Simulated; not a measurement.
The starting structures come from a database of crystals and need not be the phases stable at ambient conditions.

 Where the default PAW files enter, the runs use the earlier of the program's two default sets.

**Evanescent states of Te2W (P6_3/mmc, not sure to be the ambient phase, 6 atoms a cell, 24.3 Å³ an atom) along the normal of (100)**

The numbers are results of PBEsol (plane waves, PAW), not measurements.

No gap correction and no spin-orbit coupling.

Energies count from the valence-band top; κ is the least over a coarse 8×4 mesh across the current, so a finer mesh could find slower decay.

```tsv
E (eV)	κ (1/Å)	where
0.03	0.081	Γ
0.07	0.124	off Γ
0.12	0.135	off Γ
0.17	___	off Γ
0.23	___	off Γ
0.28	___	off Γ
0.33	___	off Γ
0.38	___	off Γ
0.42	___	off Γ
0.47	___	off Γ
0.53	___	off Γ
0.57	0.123	off Γ
0.62	0.097	off Γ
0.68	0.058	off Γ
```

Problem. Complete the blanks.

Solution. 
- 0.17, κ (1/Å): 0.144
- 0.23, κ (1/Å): 0.152
- 0.28, κ (1/Å): 0.158
- 0.33, κ (1/Å): 0.163
- 0.38, κ (1/Å): 0.167
- 0.42, κ (1/Å): 0.170
- 0.47, κ (1/Å): 0.160
- 0.53, κ (1/Å): 0.143
